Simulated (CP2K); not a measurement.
Band structure of a (100) slab of Ca (cut from a parent of space group no. 225; 4 atoms in the cell).

```
CELL_PARAMETERS angstrom
      3.94341     0.00000     0.00000
     -3.94341     3.94341     0.00000
      0.00000     0.00000    24.36530
ATOMIC_POSITIONS crystal
  Ca 0.98358 0.99994 0.44516
  Ca 0.01025 0.50275 0.32725
  Ca 0.00630 0.00273 0.67052
  Ca 0.99987 0.49457 0.55707
```

Method of the run: PBE, GPW, DZVP-MOLOPT-SR-GTH basis, GTH-PBE potentials (GTH_POTENTIALS) (CP2K 2026.2).

Settings: CUTOFF = 500 Ry; REL_CUTOFF = 50 Ry; SMEAR/METHOD = FERMI_DIRAC; ELECTRONIC_TEMPERATURE = 1160.45 K; KPOINTS/SCHEME = MONKHORST-PACK 6 4 1; GAMMA_CENTERED = T; XC_FUNCTIONAL = PBE; Ca/BASIS_SET = DZVP-MOLOPT-SR-GTH-q10; Ca/POTENTIAL = GTH-PBE-q10; METHOD = GPW; EPS_DEFAULT = 1e-11; EXTRAPOLATION = USE_GUESS; NGRIDS = 5; SCF_GUESS = ATOMIC.

The starting cell comes from a database of computed structures (which also holds hypothetical and non-ambient phases and stackings), without a prior relaxation at this level. The slab is cut from that crystal, and its faces are unrelaxed. Its atoms were displaced at random. Values carry the incompleteness of an atom-centred basis.

Levels in eV from the Fermi level, bands 17 to 22:
| point | 17 | 18 | 19 | 20 | 21 | 22 |
|---|---|---|---|---|---|---|
| M | -0.28 | -0.28 | 0.09 | 0.09 | 0.58 | 0.58 |
| Γ | -3.81 | -3.17 | -2.20 | -1.08 | 0.47 | 0.65 |
| X | -1.41 | -1.40 | -0.99 | -0.99 | 0.00 | 0.01 |

Bands cross the Fermi level along this path, so the cell is metallic at this level.

Higher empty bands are left out: an atom-centred basis made for the valence describes them poorly.
